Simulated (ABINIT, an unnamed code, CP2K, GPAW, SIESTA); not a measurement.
# Code comparison for K2S (Fm-3m, 3 atoms in the cell)

Band-structure calculation.

```yaml
crystal:
  lattice:
    - [0.00000, 3.73649, 3.73649]
    - [3.73649, 0.00000, 3.73649]
    - [3.73649, 3.73649, 0.00000]
  atoms:
    - { symbol: K, position: [0.25000, 0.25000, 0.25000] }
    - { symbol: K, position: [0.75000, 0.75000, 0.75000] }
    - { symbol: S, position: [0.00000, 0.00000, 0.00000] }
```

Shared settings, as the unnamed code writes them: kpoints.mp_grid.grid = 6 6 6; scf.occupations.method = fermi_dirac; scf.occupations.width = 0.05 eV. Potentials and cutoffs stand in the table.

```
code                                                                                                                      model  gap along the path (eV)  smallest direct gap (eV)       cutoff
------  -----------------------------------------------------------------------------------------------------------------------  -----------------------  ------------------------  -----------
CP2K                                                    PBE, GPW, DZVP-MOLOPT-SR-GTH basis, GTH-PBE potentials (GTH_POTENTIALS)                     2.37                      2.55  grid 500 Ry
SIESTA  GGA PBE, numerical atomic orbitals TZP, PseudoDojo PBE standard norm-conserving potentials (rewritten from UPF to PSML)                     2.02                      2.03  grid 400 Ry
unnamed                                                                                                  PBE, default PAW files                     2.31                      2.48       420 eV
GPAW                                                                               PBE, GPAW PAW datasets PBE (gpaw-data 1.0.1)                     2.31                      2.48       600 eV
ABINIT                                                                                              PBE, PAW (JTH v2.0 PBE PAW)                     2.31                      2.48        21 Ha
```

The spread over the programs that give each value: gap along the path within 0.35 eV; smallest direct gap within 0.52 eV.

CP2K and SIESTA use small atom-centred bases, whose incompleteness enters pressures, forces and empty levels differently from a plane-wave cutoff.

In the gap along the path, SIESTA stands apart from the plane-wave programs.

The starting cell has typed, rounded lattice constants, without a prior relaxation at this level. Its lattice was rescaled by a random factor within 2.5 % of one.

Left out of this page: Quantum ESPRESSO, Elk and FLEUR (not drawn, or without a comparable value).

Keys are those of the unnamed code.
